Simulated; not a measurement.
By PBEsol, each system below comes out a metal.

Ballistic conductance counts the channels of both spins, as a mean over 0.1 eV about the Fermi level; spin-orbit coupling is left out.

A. Cr$_{3}$Si (Pm-3n, A15 (Cr3Si type), 8 atoms a cell, 11.2 Å³ an atom, -3 GPa at this level), current normal to (001)
B. CoPt (P4/mmm, 2 atoms a cell, 13.4 Å³ an atom, -7 GPa at this level), current normal to (001), imposed ferromagnetic order
C. Ti3SiC2 (P6_3/mmc, 12 atoms a cell, 12.0 Å³ an atom, -5 GPa at this level), current normal to (101)

Task: Order them by ballistic conductance per area (lowest first) at the level PBEsol.

Result: C (0.47 × 10¹⁵ S/m²), A (0.92 × 10¹⁵ S/m²), B (1.2 × 10¹⁵ S/m²)
